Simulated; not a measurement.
Cell and atoms of spinel ZnGa2O4: The frame is taken from a snapshot of dynamics held at 1500 K (mean kinetic temperature of the stretch 1500 K), run with the CHGNet potential and a short-range wall. The name is that of the starting crystal, which the dynamics can distort; the cell is held at a set size, which can lie a per cent or two off the relaxed lattice, and any defect was built in by hand and is neutral. The stretch lasted under a few ps.

```
CELL_PARAMETERS angstrom
      8.52682     0.00000     0.00000
      0.00000     8.52682     0.00000
      0.00000     0.00000     8.52682
ATOMIC_POSITIONS crystal
  Zn 0.01944 0.97933 0.50860
  Zn 0.24324 0.75312 0.23930
  Ga 0.36860 0.11950 0.39869
  Ga 0.61644 0.86210 0.36772
  Ga 0.87264 0.85408 0.13697
  Ga 0.14291 0.15329 0.13945
  O  0.10605 0.89967 0.10965
  O  0.37459 0.12616 0.14927
  O  0.62226 0.08869 0.36278
  O  0.17248 0.40397 0.15993
  O  0.38667 0.89754 0.38785
  O  0.36780 0.33955 0.35663
  O  0.92109 0.12270 0.09978
  O  0.13372 0.14935 0.37182
  Zn 0.04316 0.49886 0.99900
  Zn 0.22781 0.26533 0.76605
  Ga 0.35306 0.63850 0.89507
  Ga 0.63258 0.38310 0.88938
  Ga 0.84182 0.38322 0.64769
  Ga 0.11332 0.61711 0.62187
  O  0.13356 0.39675 0.60459
  O  0.35203 0.63271 0.65340
  O  0.60917 0.64637 0.88257
  O  0.11413 0.89923 0.67109
  O  0.36370 0.40705 0.93287
  O  0.37043 0.87662 0.83308
  O  0.89372 0.61424 0.61199
  O  0.13215 0.66206 0.86037
  Zn 0.50641 0.98048 0.98669
  Zn 0.73704 0.76343 0.73568
  Ga 0.83058 0.11547 0.87941
  Ga 0.11452 0.90646 0.87858
  Ga 0.40466 0.84929 0.61486
  Ga 0.61785 0.14087 0.60225
  O  0.60633 0.88392 0.59111
  O  0.85984 0.15460 0.62885
  O  0.10863 0.13097 0.89554
  O  0.60912 0.36496 0.62376
  O  0.84296 0.91164 0.88945
  O  0.86924 0.37940 0.86473
  O  0.38922 0.14893 0.62539
  O  0.61872 0.15555 0.87914
  Zn 0.50969 0.47696 0.43845
  Zn 0.78412 0.23747 0.24450
  Ga 0.87483 0.61201 0.36405
  Ga 0.12886 0.37778 0.36803
  Ga 0.41029 0.32898 0.13241
  Ga 0.60496 0.63615 0.13212
  O  0.62884 0.38910 0.11654
  O  0.85108 0.61980 0.13622
  O  0.13262 0.60891 0.38088
  O  0.65160 0.86107 0.14747
  O  0.89398 0.38149 0.38090
  O  0.88174 0.85436 0.37142
  O  0.38607 0.66650 0.10486
  O  0.64619 0.61315 0.34577
```

These are PBE, scalar-relativistic without spin-orbit coupling (plane waves to 420 eV, PAW) values and carry that method's errors. Sampling: a 2×2×2 Γ-centred mesh; Fermi-Dirac width 0.02 eV; no spin polarisation.

**Question.** What static pressure (without the ions' kinetic part) does the frame have on this sampling and cutoff?

**Answer.** 3.09 GPa

**Question.** Which atoms bear the largest forces, and how large is the r.m.s. force component?

**Answer.** Ga33 (4.61 eV/Å along [-0.91, -0.16, 0.38]), Ga31 (4.16 eV/Å along [0.77, 0.64, 0.00]), O39 (3.49 eV/Å along [0.26, -0.96, 0.05]), Ga48 (3.38 eV/Å along [0.37, -0.22, -0.90]), Ga46 (3.10 eV/Å along [-0.18, 0.23, 0.96]), O35 (3.09 eV/Å along [0.98, 0.11, 0.15]), Zn1 (3.05 eV/Å along [-0.54, 0.60, -0.59]), O13 (3.03 eV/Å along [-0.86, 0.22, 0.46]). The r.m.s. component is 1.26 eV/Å.
